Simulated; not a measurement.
The parent structure is PbTiO₃ (space group P4mm, No. 99; a = 3.860 Å, c = 4.260 Å).

Method: PBEsol, no SOC.

One change was made to it. Results:

```json
[
 {"quantity": "band gap", "base": "1.70 eV", "after": "0.23 eV"},
 {"quantity": "shortest interatomic distance", "base": "3.329 bohr", "after": "3.176 bohr"},
 {"quantity": "density", "base": "7.93 g/cm³", "after": "7.78 g/cm³"}
]
```

Q: What was done to the base?
A) Pb → Pt
B) Pb → S
C) Pb → Ir

A: A, Pb → Pt. For comparison, the band gap in the other runs: Pb → S gives zero; Pb → Ir gives zero.

Spin-orbit coupling, missing from the scalar runs, can matter with Pb and Pt. Whether these cells are dynamically stable was not tested. As relaxed here, TiPtO3, TiSO3 and TiIrO3 are hypothetical phases, not in the database extracts checked. No Hubbard U is applied, and correlation can decide whether such a compound is a metal. The final runs are not spin-polarised. An odd electron count without spin: TiIrO3. The zero or small gap of TiPtO3 and TiSO3 can change with the level of theory.
